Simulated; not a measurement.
**Ag: response to strain**

The reference is Ag in the fcc (Cu type) structure (space group Fm-3m, No. 225; a = 4.1489 Å; relaxed with 0.1 eV smearing). Axes: x, y, z lie along the cube axes.

Strains are applied to the cell and any free atomic positions relax; under biaxial strain the out-of-plane vector relaxes too.

The values are results of PBE, scalar-relativistic without spin-orbit coupling, earlier PAW set, not measurements.

Notes on the quantities. energy relative to the base: free energy F.

| case | space group | energy relative to the base | shortest interatomic distance |
|---|---|---|---|
| base | Fm-3m (No. 225) | 0 meV/atom | 2.934 Å |
| biaxial strain +2.01 %, plane normal [001], relaxed out of plane | I4/mmm (No. 139) | +2.8 meV/atom | 2.920 Å |
| biaxial strain +3.69 %, plane normal [110], relaxed out of plane | Immm (No. 71) | +20 meV/atom | 2.851 Å |
| isotropic strain +1.24 % | Fm-3m (No. 225) | +6.6 meV/atom | 2.970 Å |
| uniaxial strain ε_xx = +0.99 % | I4/mmm (No. 139) | [?] | 2.934 Å |
| uniaxial strain ε_yy = −0.86 % | I4/mmm (No. 139) | [?] | 2.921 Å |

Question: Complete the table.

Answer: 
- uniaxial strain ε_xx = +0.99 %, energy relative to the base: +0.6 meV/atom
- uniaxial strain ε_yy = −0.86 %, energy relative to the base: +0.5 meV/atom

A biaxial case was relaxed in a doubled cell and then solved in the primitive one. Stability against distortions was not tested.
